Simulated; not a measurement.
The parent structure is HfTiO$_{4}$ (space group P2_12_12, No. 18; a = 4.699 Å, b = 5.066 Å, c = 5.619 Å; a cell from a computed database, its experimental status unchecked).

It is then changed as follows: cell and atoms relaxed at a pressure of 0.3 GPa.

Method: PBEsol (PAW; 420 eV plane waves; no spin-orbit coupling).

Base, band edges from the VBM (valence, conduction): R -0.72, 3.22; S -0.35, 3.24; T -0.35, 2.94; Y -0.21, 2.78; U -0.33, 3.03; X -0.22, 3.13; Z -0.09, 2.78; Γ 0.00, 2.73 eV.

Q: Give the band edges at the high-symmetry points of the new zone, measured from its valence-band maximum.

A: 
```json
[
 {"point": "Γ", "valence edge (eV)": "0.00", "conduction edge (eV)": "2.74"},
 {"point": "X", "valence edge (eV)": "-0.22", "conduction edge (eV)": "3.13"},
 {"point": "S", "valence edge (eV)": "-0.35", "conduction edge (eV)": "3.24"},
 {"point": "Y", "valence edge (eV)": "-0.21", "conduction edge (eV)": "2.79"},
 {"point": "Z", "valence edge (eV)": "-0.09", "conduction edge (eV)": "2.79"},
 {"point": "U", "valence edge (eV)": "-0.33", "conduction edge (eV)": "3.03"},
 {"point": "R", "valence edge (eV)": "-0.72", "conduction edge (eV)": "3.23"},
 {"point": "T", "valence edge (eV)": "-0.35", "conduction edge (eV)": "2.95"}
]
```

The gap is 2.74 eV, direct at Γ.

Spin-orbit coupling, missing from the scalar runs, can matter with Hf. Load acts through the strain it causes; cell and atoms are relaxed under it. Whether these cells are dynamically stable was not tested. All final runs are without spin polarisation.
